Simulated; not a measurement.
The parent structure is PbF2 in the fluorite structure (space group Fm-3m, No. 225; a = 6.0009 Å). Axes: x, y, z lie along the cube axes.

(Cell as relaxed with PBE.)

Levels (PAW, earlier PAW set): PBE (420 eV, no spin-orbit coupling); r2SCAN (500 eV, without spin-orbit coupling).

Each level relaxes its own structure.

```csv
base,PBE,r2SCAN
volume per atom,18.01 Å³,17.31 Å³
lattice parameter a,6.001 Å,5.922 Å
band gap,4.43 eV,4.94 eV
```

Perturbation: a free-standing slab of 4 layers (12 atoms, 3 a layer) is cut normal to [111], with 15 Å of vacuum and the in-plane cell held at bulk.

| quantity | PBE | r2SCAN |
|---|---|---|
| excess energy per area of both faces (slab less bulk energy over the cell's area: twice a surface energy) | 0.39 J/m² | [?] |
| smallest direct gap | 4.36 eV | [?] |
| band gap | 4.28 eV | [?] |

Task: What does r2SCAN give?

Result: 
- excess energy per area of both faces (slab less bulk energy over the cell's area: twice a surface energy), r2SCAN: 0.52 J/m²
- smallest direct gap, r2SCAN: 4.88 eV
- band gap, r2SCAN: 4.77 eV

PBE's excess energy per area of both faces lies 0.13 J/m² below r2SCAN's; PBE's smallest direct gap lies 0.514 eV below r2SCAN's; PBE's band gap lies 0.49 eV below r2SCAN's. Neither level is exact; r2SCAN is the comparison here, not a measurement.

The excess energy carries the mismatch between the slab's and the bulk's meshes. Spin-orbit coupling, missing from the scalar runs, can matter with Pb. No phonon test of stability was made.
